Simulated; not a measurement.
# PBE against r2SCAN: Cs3Bi, strain tensor (xx, yy, zz, yz, xz, xy) = (+0.41, −2.21, −1.83, −0.66, −0.64, +0.18) %

Start from Cs3Bi (space group Fm-3m, No. 225; a = 9.5110 Å; a model cell, its experimental status unchecked). Axes: x, y, z lie along the cube axes.

(Cell as relaxed with PBE.)

Levels (PAW): PBE (420 eV, no SOC); r2SCAN (500 eV, spin-orbit coupling left out).

Each level relaxes its own structure.

```tsv
base	PBE	r2SCAN
volume per atom	53.77 Å³	51.38 Å³
lattice parameter a	9.511 Å	9.368 Å
band gap	0.21 eV	0.81 eV
```

It is then changed as follows: strain tensor (xx, yy, zz, yz, xz, xy) = (+0.41, −2.21, −1.83, −0.66, −0.64, +0.18) %; the atoms relax in the strained cell.

```json
[
 {"quantity": "valley order (the lowest conduction-band minima on the path, energy above the VBM, named in the base's zone)", "PBE": "Γ 0.28 eV; X along [010] 1.11 eV; X along [001] 1.11 eV; X along [100] 1.13 eV", "r2SCAN": "[?]"},
 {"quantity": "pressure (mean of the normal stresses, compression positive)", "PBE": "0.34 GPa", "r2SCAN": "[?]"},
 {"quantity": "energy relative to the base (free energy F)", "PBE": "+2.6 meV/atom", "r2SCAN": "[?]"}
]
```

Question: Predict the r2SCAN column.

Answer: 
- valley order (the lowest conduction-band minima on the path, energy above the VBM, named in the base's zone), r2SCAN: Γ 0.90 eV; X along [010] 1.43 eV; X along [001] 1.43 eV; X along [100] 1.44 eV
- pressure (mean of the normal stresses, compression positive), r2SCAN: 0.42 GPa
- energy relative to the base (free energy F), r2SCAN: +3.2 meV/atom

Both order the valleys alike; PBE's pressure lies 0.08 GPa below r2SCAN's; PBE's energy relative to the base lies 0.5 meV/atom below r2SCAN's. Neither level is exact; r2SCAN is the comparison here, not a measurement.

With Bi present, leaving out spin-orbit coupling can change the band edges. No phonon test of stability was made.
